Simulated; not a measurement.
# Mg2Sn: response to strain

Start from Mg2Sn (space group Fm-3m, No. 225; a = 6.8176 Å; relaxed with 0.1 eV smearing). Axes: x, y, z lie along the cube axes.

Strains are applied to the cell and any free atomic positions relax.

All numbers come from PBE (PAW; 420 eV plane waves; spin-orbit coupling left out).

Candidates:
(a) uniaxial strain ε_zz = −1.00 %
(b) uniaxial strain ε_zz = +2.50 %
(c) uniaxial strain ε_zz = +1.50 %

Notes on the quantities. energy relative to the base: free energy F.

### Question
Order them by energy relative to the base, lowest first.

### Answer
(a) uniaxial strain ε_zz = −1.00 % (+0.6 meV/atom), (c) uniaxial strain ε_zz = +1.50 % (+1.3 meV/atom), (b) uniaxial strain ε_zz = +2.50 % (+3.5 meV/atom)

Stability against distortions was not tested.
